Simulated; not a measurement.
Unnamed-code run on a (001) slab of Lu (cut from a parent of space group no. 194; 4 atoms in the cell): self-consistent single point.

Computed with PBE (plane waves, PAW; the unnamed code).

```
Lu
1.0
    3.48250     0.00000     0.00000
   -1.74125     3.01593     0.00000
    0.00000     0.00000    22.28341
Lu
4
Direct
  0.66667   0.33333   0.43805
  0.33333   0.66667   0.31413
  0.66667   0.33333   0.68586
  0.33333   0.66667   0.56196
```

Reference input (self-consistent single point, DFT, PBE, plane waves, default PAW files): basis.ecutwfc = 420 eV; kpoints.mp_grid.grid = 10 10 1; hamiltonian.xc = pbe; hamiltonian.pseudopotentials = {kind: paw} (the program's default PAW files); scf.occupations.method = gaussian; scf.occupations.width = 0.1 eV. This run's input differs from it in these lines:

Unnamed-code input:
```diff
@@ -15,3 +15,3 @@
   mp_grid:
-    grid: [10, 10, 1]
+    grid: [17, 17, 1]
 hamiltonian:
```

Log, with long lists cut:

```
SCF iter   1: F=—  HF=-58928.217744 eV  |F-HF|=—  |Δ(HF+E_count)|=         —  Δρ=2.93e-3  dr2=3.65e-2  ethr=1.77e-3  ⟨swp⟩=8.1  Hψ=7861  notcnv=0
all-band conjugate gradients solve this SCF's bands
preconditioner: auto → LDOS
SCF iter   2: F=—  HF=-58928.208084 eV  |F-HF|=—  |Δ(HF+E_count)|=   9.66e-3  Δρ=1.92e-3  dr2=1.09e-2  ethr=3.65e-5  ⟨swp⟩=3.7  Hψ=5744  notcnv=0  defer=113
   [... lines left out ...]
SCF iter   8: F=—  HF=-58928.198695 eV  |F-HF|=—  |Δ(HF+E_count)|=   7.60e-6  Δρ=2.02e-5  dr2=1.18e-6  ethr=1.70e-8  ⟨swp⟩=3.0  Hψ=3810  notcnv=0  defer=55
SCF iter   9: F=—  HF=-58928.198694 eV  |F-HF|=—  |Δ(HF+E_count)|=   5.85e-7  Δρ=9.97e-6  dr2=6.47e-7  ethr=1.18e-9  ⟨swp⟩=3.8  Hψ=4989  notcnv=0  defer=55
SCF iter  10: F=—  HF=-58928.198694 eV  |F-HF|=—  |Δ(HF+E_count)|=   8.50e-8  Δρ=5.42e-6  dr2=1.11e-7  ethr=6.47e-10  ⟨swp⟩=3.0  Hψ=3487  notcnv=0  defer=55
SCF iter  11: F=-58928.198694 eV  HF=-58928.198694 eV  |F-HF|=2.15e-9  |Δ(HF+E_count)|=   3.04e-8  Δρ=1.94e-6  dr2=2.39e-8  ethr=1.00e-10  ⟨swp⟩=13.9  Hψ=11861  notcnv=0
SCF 1 converged in 11 iterations: F = -58928.198694 eV  dr2 = 2.39e-8
Free energy (F): -58928.198694 eV
Internal energy: -58928.149171 eV  (E = F + TS)
E sigma→0 (E₀):  -58928.173933 eV
Entropy (-TS):   -0.049523 eV (-12.381 meV/atom)
Fermi energy:    5.286614 eV
--- Forces (eV/Å), atoms counted from 1 ---
  atom   1  Lu     0.00000000     0.00000000    -0.14183138
  atom   2  Lu     0.00000000    -0.00000000     0.12719241
  atom   3  Lu     0.00000000    -0.00000000    -0.12719241
  atom   4  Lu     0.00000000    -0.00000000     0.14183138
--- Stress (GPa, compression-positive) ---
       -0.616658       0.000000       0.000000
        0.000000      -0.616658       0.000000
       -0.000000      -0.000000      -0.453142
  P = ⅓ Tr σ = -0.5622 GPa (-5.622 kbar)
  The stress holds the Pulay correction. Without it, at fixed plane waves, as pw.x and ABINIT print it: P = -0.5834 GPa
```

The run converged in 11 iterations. Against the reference run the free energy stays essentially unchanged (within 1 meV/atom) and the largest force goes from 0.146 to 0.142 eV/Å.

The starting cell has typed, rounded lattice constants, without a prior relaxation at this level. The slab is cut from that crystal, and its faces are unrelaxed. Its lattice was rescaled by up to half a per cent. Spin-orbit coupling is off.
